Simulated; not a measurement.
Consider HfO$_{2}$ in the fluorite structure (space group Fm-3m, No. 225; a = 5.098 Å). Axes: x, y, z lie along the cube axes.

The values are results of PBE (PAW; 420 eV plane waves; no spin-orbit coupling), earlier PAW set, not measurements.

A first run, uniaxial strain ε_yy = +1.30 %, gives secant values C11 ≈ 530 GPa and C12 ≈ 90 GPa from its stress. A second run applies uniaxial stress, 3 GPa tension along z.

Problem. What does linear elasticity predict for Young's modulus in the second run, and what does the run give?

Solution. Linear elasticity: (C11 − C12)(C11 + 2 C12)/(C11 + C12) = 500 GPa. The run gives 510 GPa; any difference comes from nonlinear terms at these strains and numerical noise.

Stability under load was not tested beyond the relaxation. This is not the structure that HfO2 has at room temperature and ambient pressure.
